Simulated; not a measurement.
The reference is TiS₂ in the CdI2 type structure (space group P-3m1, No. 164; a = 3.298 Å, c = 5.340 Å; layered, stacked along the Cartesian z axis).

The values are results of an electronic-structure code, PBEsol-D3(BJ), PAW, cutoff 420 eV, without spin-orbit coupling, not measurements.

Before the change:

```
Quantity           Result
---------------  --------
Volume per atom  16.77 Å³
```

Now apply this change: full substitution S → C, then cell and atoms are relaxed.

Q: Predict the new volume per atom.

A: The volume per atom falls by 8.95 Å³ to 7.82 Å³. The CdI2 type is lost in the relaxation, though the space group stays: the carbon atoms bond to each other in puckered honeycomb sheets (C–C 1.55 Å) between the Ti layers.

No phonon test of stability was made. As relaxed here, TiC2 is a hypothetical phase, not in the database extracts checked. The final runs are not spin-polarised.
